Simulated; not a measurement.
CaSnF6, element substitutions

Take CaSnF6 (space group R-3, No. 148; a = 6.0073 Å, c = 14.7748 Å (hexagonal axes); a cell from a computed database, its experimental status unchecked) as the base.

Each row replaces one element on all its sites; cell and atoms are relaxed.

Levels (PAW): PBE (420 eV, scalar-relativistic without spin-orbit coupling); PBEsol (420 eV, no SOC).

The base cell above is that of PBE; each level relaxes its own structures.

```json
[
 {"case": "F → Cl", "shift of the gap caused by the change, PBE": "-2.82 eV", "shift of the gap caused by the change, PBEsol": "-2.89 eV"},
 {"case": "F → Br", "shift of the gap caused by the change, PBE": "-3.93 eV", "shift of the gap caused by the change, PBEsol": "(withheld)"},
 {"case": "F → I", "shift of the gap caused by the change, PBE": "-4.91 eV", "shift of the gap caused by the change, PBEsol": "(withheld)"}
]
```

Question: Some entries are withheld; estimate them.

Answer: 
- F → Br, shift of the gap caused by the change, PBEsol: -4.05 eV
- F → I, shift of the gap caused by the change, PBEsol: -5.12 eV

PBE lies above PBEsol in every row, by 0.07 eV to 0.21 eV. They put the cases in the same order.

With I present, leaving out spin-orbit coupling can change the band edges. Whether these cells are dynamically stable was not tested. As relaxed here, CaSnCl6, CaSnBr6 and CaSnI6 are hypothetical phases, not in the database extracts checked.
